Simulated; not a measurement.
What strain tensor (xx, yy, zz, yz, xz, xy) = (+1.44, +0.47, −0.44, +0.48, +0.60, −0.40) % does to AlAs

Take AlAs in the zinc blende structure (space group F-43m, No. 216; a = 5.675 Å) as the base. Axes: x, y, z lie along the cube axes.

Perturbation: the symmetric strain tensor [0.0144 -0.0040 0.0060; -0.0040 0.0047 0.0047; 0.0060 0.0047 -0.0044], atoms relaxed at fixed cell.

Level of theory: PBEsol (plane waves to 420 eV, PAW, no spin-orbit coupling). Γ-centred 10×10×10 mesh, Fermi–Dirac width 0.05 eV.

```json
[
 {"quantity": "volume per atom", "base": "22.84 Å³", "changed": "23.18 Å³", "shift": "+0.334 Å³"},
 {"quantity": "space group", "base": "F-43m (No. 216)", "changed": "P1 (No. 1)", "shift": "–"},
 {"quantity": "energy relative to the base (free energy F)", "base": "0 meV/atom", "changed": "+2.8 meV/atom", "shift": "+2.8 meV/atom"},
 {"quantity": "pressure (mean of the normal stresses, compression positive)", "base": "0.00 GPa", "changed": "-1.02 GPa", "shift": "-1.02 GPa"},
 {"quantity": "band gap", "base": "1.34 eV", "changed": "1.23 eV", "shift": "-0.11 eV"},
 {"quantity": "gap character", "base": "–", "changed": "indirect, Γ → V", "shift": "–"},
 {"quantity": "smallest direct gap", "base": "1.91 eV", "changed": "1.69 eV", "shift": "-0.213 eV"},
 {"quantity": "valence-band top at Γ (three highest levels, from the VBM)", "base": "0.00, 0.00, 0.00 eV", "changed": "0.00, -0.11, -0.16 eV", "shift": "–"},
 {"quantity": "valley order (the lowest conduction-band minima on the path, energy above the VBM, named in the base's zone)", "base": "X along ⟨100⟩ 1.34 eV; Γ 1.91 eV; L along ⟨111⟩ 2.05 eV", "changed": "X along [001] 1.23 eV; X along [010] 1.27 eV; X along [100] 1.32 eV; Γ 1.69 eV", "shift": "–"},
 {"quantity": "stress (xx, yy, zz, yz, xz, xy; compression positive)", "base": "–", "changed": "(-1.54, -1.00, -0.53, -0.49, -0.60, 0.39) GPa", "shift": "–"}
]
```

No phonon test of stability was made. Labels are those of the standard path for the cell's own space group.

The program is a code for electronic structure.
